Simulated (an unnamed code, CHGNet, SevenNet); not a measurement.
**MoS2 (R3m, No. 160, 3 atoms in the cell; start mp-1434; the layered 3R polytype): properties by level of theory**

```csv
level (code),equilibrium lattice constant a (Å),lattice parameter c (Å)
CHGNet-r²SCAN,3.185,19.570
SevenNet-l3i5,3.189,22.706
PBE (unnamed code),3.185,22.163
PBEsol (unnamed code),3.143,18.853
```

Caveats: the layers are held together by van der Waals forces, and PBE and PBEsol were run without a dispersion correction, so c hangs strongly on the functional, and PBE's is far too long (SevenNet-l3i5, trained on PBE data, gives a similarly long c); the relaxation could not lower the start's symmetry, so the cell can be a saddle point above a distorted one (CHGNet-r²SCAN, SevenNet-l3i5, PBE, PBEsol). The unnamed code's density-functional and Hartree–Fock values are scalar-relativistic unless marked +SOC, with PAW data made under PBE.

The crystal itself was run without spin with PBE, PBEsol; a magnetic state was not tried in these runs.

The computed numbers hold no vibrational or temperature effects.

A start named mp-… is a Materials Project structure, which need not be a measured phase.

The unnamed code is a first-principles code.
